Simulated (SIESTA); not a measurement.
Checking a run of SIESTA on LaIn₂Rh (Cmcm, 8 atoms in the cell). The aim is a self-consistent single point with DFT, GGA PBEsol, numerical atomic orbitals DZP, PseudoDojo PBEsol standard norm-conserving potentials (rewritten from UPF to PSML).

Cell that was meant: a = 5.7199 Å, b = 5.7199 Å, c = 8.1259 Å, α = 90.00°, β = 90.00°, γ = 132.79°.

Part of the input:

```
XC.authors                   PBEsol
PAO.BasisSize                DZP
PAO.EnergyShift              0.01 Ry
MeshCutoff                   30 Ry
%block kgrid.MonkhorstPack
    5   0   0  0.0
    0   5   0  0.0
```

Log, with long lists cut:

```
reinit: Reading from file input.fdf

reinit: System Name: LaIn2Rh
reinit: System Label: siesta

   [... lines left out ...]

outcell: Cell vector modules (Ang)   :    5.719877    5.719877    8.125922
outcell: Cell angles (23,13,12) (deg):     90.0000     90.0000    132.7922
outcell: Cell volume (Ang**3)        :    195.0907
new_DM -- step:     1
Initializing Density Matrix...

Attempting to read DM from file... Failed...
DM filled with atomic data:

InitMesh: MESH = 18 x 18 x 32 = 10368
InitMesh: Mesh cutoff (required, used) =    30.000    32.596 Ry

stepf: Methfessel-Paxton step function
       Using Hermite-Gauss polynomials of order  1
        iscf     Eharris(eV)        E_KS(eV)     FreeEng(eV)     dDmax    Ef(eV) dHmax(eV)
   scf:    1   -15327.608620   -15452.970403   -15452.967656  1.403471 -3.080258 30.968342
   scf:    2   -15421.007986   -15492.402369   -15492.401291  1.257859 -4.191899 15.271180
   scf:    3   -15514.303206   -15506.954246   -15506.952137  0.248633 -3.912065  3.269601
   scf:    4   -15473.970393   -15498.450648   -15498.446203  0.787426 -3.727115 12.624731
   scf:    5   -15508.962273   -15508.695670   -15508.693697  0.546193 -3.957681  0.545258
   [... 5 lines left out ...]
   scf:   11   -15508.721119   -15508.721119   -15508.718736  0.000131 -3.958792  0.004417
   scf:   12   -15508.721102   -15508.721113   -15508.718735  0.000370 -3.958804  0.005925
   scf:   13   -15508.721117   -15508.721116   -15508.718737  0.000221 -3.959041  0.000280
   scf:   14   -15508.721115   -15508.721116   -15508.718737  0.000011 -3.959055  0.000073
SCF Convergence by DM+H criterion
max |DM_out - DM_in|         :     0.0000112148
max |H_out - H_in|      (eV) :     0.0000725047
SCF cycle converged after 14 iterations

Using DM_out to compute the final energy and forces

siesta: E_KS(eV) =           -15508.7211

siesta: E_KS - E_eggbox =    -15508.7211

siesta: Atomic forces (eV/Ang):
     1    0.000000    6.420932   -0.000000
     2    0.000000   -6.420933   -0.000000
     3   -0.000000    0.673727   -0.000000
     4   -0.000000   -0.673727    0.000000
     5    0.000000    6.556315    0.798174
     6    0.000000   -6.556315    0.798175
     7    0.000000   -6.556315   -0.798175
     8    0.000000    6.556315   -0.798174
   Tot    0.000001   -0.000001    0.000000
   Max    6.556315
   [... lines left out ...]
siesta: FreeEng =    -15508.718737
   [... lines left out ...]
siesta:    -0.000000   -0.075385    0.000000
siesta:     0.000000    0.000000   -0.074740

siesta: Cell volume =        195.090739 Ang**3

siesta: Pressure (static):
siesta:                Solid            Molecule  Units
siesta:           0.00049562          0.00074004  Ry/Bohr**3
siesta:           0.04550587          0.06794737  eV/Ang**3
siesta:          72.90843999        108.86368883  kBar
```

Task: Is this run sound? If not, what is wrong?

Result: The run is not sound. The fault is a real-space grid far too coarse for these potentials and orbitals. MeshCutoff leaves the atomic-orbital basis as it is, but sets the grid on which the density and the local potentials are integrated. At 30 Ry these integrals are poor, and energies, forces and stress go wrong. To fix it, raise MeshCutoff and check convergence. The run converged in 14 iterations without an error; against the sound input the free energy falls by 564 meV/atom, the pressure goes from -5.93 to 7.29 GPa and the largest force goes from 0.211 to 6.605 eV/Å.

The sound input it was made from differs as follows (other fixes are possible):
```diff
-MeshCutoff                   30 Ry
+MeshCutoff                   300 Ry
```

With that input, the run converged in 13 iterations: free energy E − TS -15504.2068 eV; Fermi level (on the code's own zero) -4.17 eV; pressure -5.93 GPa; largest force (vector length) 0.211 eV/Å (DFT, GGA PBEsol, numerical atomic orbitals DZP, PseudoDojo PBEsol standard norm-conserving potentials (rewritten from UPF to PSML)).

On the sound input: the starting cell comes from a database of published, mostly measured structures (it also holds non-ambient and calculated ones), without a prior relaxation at this level. Its lattice was rescaled by a random factor within 2.5 % of one. Spin polarisation is off. Values carry the incompleteness of an atom-centred basis. With a pressure of about -6 GPa the cell is away from its equilibrium volume at this level.
